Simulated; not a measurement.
**What C → Br does to C**

Consider C (space group R-3m, No. 166; a = 2.455 Å, c = 10.047 Å (hexagonal axes); layered, stacked along the Cartesian z axis).

Perturbation: Br takes the place of C on all its sites; the structure is relaxed again.

Level of theory: Kohn–Sham DFT with the r2SCAN+rVV10 functional, run with PAW and 500 eV plane waves, scalar-relativistic without spin-orbit coupling, earlier PAW set. Γ-centred 15×15×15 mesh, Fermi–Dirac width 0.05 eV, for the changed cell.

The volume per atom rises by 19.69 Å³, from 8.74 Å³ to 28.43 Å³ and the density increases by 2.385 g/cm³ to 4.67 g/cm³. The shortest interatomic distance increases by 1.635 Å (1.417 Å → 3.052 Å). The changed cell is a metal. The base, rhombohedral graphite, is a semimetal: its 16×16×16 mesh misses the band touching near the zone edge K and so shows a false gap of 0.48 eV.

The changed cell relaxed to a simple cubic lattice (Pm-3m) with one atom per cell. This is a hypothetical form of bromine: the real solid is made of Br₂ molecules, which this cell can't form.

Final structure:

```yaml
crystal:
  lattice:
    - [2.15790, 1.24586, 1.76260]
    - [-2.15790, 1.24586, 1.76260]
    - [0.00000, -2.49172, 1.76260]
  atoms:
    - { symbol: Br, position: [0.50000, 0.50000, 0.50000] }
```

No phonon test of stability was made. The base started in C2/m and relaxed to R-3m at this level. All final runs are without spin polarisation.
